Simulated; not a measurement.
```xyz
16
Lattice="4.0642 0.0000 0.0000 0.0000 5.7418 0.0000 0.0000 0.0000 16.3161" Properties=species:S:1:pos:R:3 pbc="T T T"
Ge     0.0000    -0.0276     0.0333
Ge     2.0321     1.4084    -0.0210
Ge     2.0321     2.7803     2.0538
Ge     0.0000     4.2207     2.0330
Ge     0.0000    -0.0906     4.0738
Ge     2.0321     1.3499     4.0946
Ge     2.0321     2.8433     6.0942
Ge     0.0000     4.2793     6.1486
Ga     0.0000     0.0221     8.1380
As     2.0321     1.4770     8.1790
Ga     2.0321     2.9562    10.1962
As     0.0000     4.3883    10.2173
Ga     0.0000     0.0853    12.2475
As     2.0321     1.5174    12.2264
Ga     2.0321     2.8930    14.3058
As     0.0000     4.3478    14.2647
```

Level of theory: PBE (plane waves to 420 eV, PAW). Scalar-relativistic, without spin–orbit coupling; PBE gaps are too small against experiment. Its k-point mesh 8×6×2, Fermi–Dirac width 0.01 eV.

Q: This cell holds two materials in layers. Name them, and give its gap.

A: A (110) superlattice of 4 layers of Ge and 4 of GaAs (Ge in the diamond type, GaAs in the zinc blende type), in-plane lattice that of GaAs; the cell holds Ge8Ga4As4; the substrate's cell, relaxed on its own mesh, departs from cubic by 0.1 %.
The strain of bulk Ge held on this lattice, in plane and along the normal comes out as -0.24 and -0.34 %, then +0.22 % and the PBE gap of the superlattice over the mesh and listed points off it is under 0.05 eV.
